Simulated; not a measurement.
## Response to strain in Pd

Base system: Pd in the fcc (Cu type) structure (space group Fm-3m, No. 225; a = 3.9455 Å; relaxed with 0.1 eV smearing). Axes: x, y, z lie along the cube axes.

Strains are applied to the cell and any free atomic positions relax; under biaxial strain the out-of-plane vector relaxes too.

Method: PBE/PAW, spin-orbit coupling left out.

Notes on the quantities. energy relative to the base: free energy F.

```tsv
biaxial strain, plane normal [001], relaxed out of plane (%)	energy relative to the base (meV/atom)
-3	14.0
-2.5	9.4
-2	?
-1.5	3.2
-1	1.4
-0.5	0.3
0	0.0
```

**Question.** Fit ΔE = Aε² + Bε³ (ε in %) to the rows shown and predict the withheld row.

**Answer.** Least squares on the printed values gives A = 1.28 and B = -0.092 meV/atom (largest residual 0.0 meV/atom); this predicts 5.8 meV/atom, and the run gives 5.8 meV/atom, in agreement.

No phonon test of stability was made. The final runs are not spin-polarised.
